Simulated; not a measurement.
Consider the following.

```yaml
crystal:
  lattice:
    - [0.00000, 3.22557, 3.22557]
    - [3.22557, 0.00000, 3.22557]
    - [3.22557, 3.22557, 0.00000]
  atoms:
    - { symbol: Hg, position: [0.00000, 0.00000, 0.00000] }
    - { symbol: Te, position: [0.25000, 0.25000, 0.25000] }
```

No spin polarisation.

Computed with PBE, no spin-orbit coupling. Settings: 12×12×12 k-points, 0.05 eV Fermi–Dirac smearing.

Task: Predict the band gap.

Result: Zero.

Task: Estimate the pressure.

Result: 4.0 GPa.

Task: Estimate the space group.

Result: F-43m (No. 216).

With Hg and Te present, leaving out spin-orbit coupling can change the band edges. The cells carry an imposed strain or load. Whether these cells are dynamically stable was not tested. The final runs are not spin-polarised. The cell was made from HgTe in the zinc blende structure (space group F-43m, No. 216) by this change: isotropic strain −3.00 % along each axis, from the cell relaxed with PBE. PBE makes that relaxed cell too large, so the strained cell is close to the real one at ambient pressure, and the pressure above mostly reflects PBE's overestimate of the lattice constant. Unstrained zinc blende HgTe is a zero-gap semimetal in reality too, with its s-like level at Γ below the top p-like levels. PBE keeps that order in this compressed cell, though it tends to place the s-like level too low.
